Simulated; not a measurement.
The starting structures come from a database of crystals and need not be the phases stable at ambient conditions.

Data:

```xyz
4
Lattice="3.8739 0.0000 0.0000 0.0000 3.8739 0.0000 0.0000 0.0000 3.8739" Properties=species:S:1:pos:R:3 pbc="T T T"
Co     0.0000     0.0000     0.0000
Pt     0.0000     1.9369     1.9369
Pt     1.9369     0.0000     1.9369
Pt     1.9369     1.9369     0.0000
```

The cell is taken as given; by PBEsol it stands under a pressure of -7.9 GPa.

Signs of the converged moments (0: under 0.4 μB), in the order of the atoms: + 0 0 0.

Imposed collinear ferromagnetic reference state. Couplings at constrained moments on a 10×10×10 mesh. Fermi-Dirac width 0.1 eV. Only Co is treated as a magnetic site, so Co–Pt couplings were not computed; the table holds the largest Co–Co couplings alone. The code flags the spin-wave stiffness as unsettled on this mesh, so distant couplings and the temperatures carry a mesh error.

Convention: E = −Σ J_ij e_i·e_j over ordered pairs i ≠ j of unit vectors, so each pair counts twice and J > 0 favours parallel moments.

Q: Predict the site moments and the largest exchange couplings from PBEsol.

A: Moments (μB, in spheres of 0.41 times each site's shortest bond): Co1 2.01, each Pt 0.31.

| site | partner | distance (Å) | neighbours | J (meV) |
|---|---|---|---|---|
| Co1 | Co1 | 3.87 | 6 | -0.43 |
| Co1 | Co1 | 5.48 | 12 | -0.48 |
| Co1 | Co1 | 6.71 | 8 | 1.09 |
| Co1 | Co1 | 7.75 | 6 | 0.44 |

Q: What do the couplings say of this order and of its ordering temperature?

A: The imposed order is stable against small rotations, though it was not shown to be the lowest; its couplings give 160 K (Tyablikov) and 180 K (mean field) for classical moments.
